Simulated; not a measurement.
**Response to strain in CdGa2Se4**

Start from CdGa2Se4 (space group I-4, No. 82).

```xyz
7
Lattice="-2.8631 2.8631 5.3905 2.8631 -2.8631 5.3905 2.8631 2.8631 -5.3905" Properties=species:S:1:pos:R:3 pbc="T T T"
Se     1.5862     1.4632     1.5078
Se     1.4632     4.1401    -1.5078
Se     1.2769     1.3999     6.8983
Se     1.3999    -1.2769     3.8827
Ga     0.0000     2.8631     2.6952
Ga     0.0000     0.0000     5.3905
Cd     0.0000     0.0000     0.0000
```

Cartesian axes are those of the cell as printed.

Strains are applied to the cell and any free atomic positions relax.

Calculations: PBEsol, no spin-orbit coupling.

Notes on the quantities. energy relative to the base: free energy F.

| uniaxial strain ε_xx (%) | energy relative to the base (meV/atom) |
|---|---|
| 0 | 0.0 |
| 0.75 | 0.2 |
| 1.5 | ? |
| 2.25 | 2.1 |
| 3 | 3.6 |

Question: Fit ΔE = Aε² + Bε³ (ε in %) to the rows shown and predict the withheld row.

Answer: Least squares on the printed values gives A = 0.446 and B = -0.015 meV/atom (largest residual 0.0 meV/atom); this predicts 1.0 meV/atom, and the run gives 0.9 meV/atom, in agreement.

Whether these cells are dynamically stable was not tested.
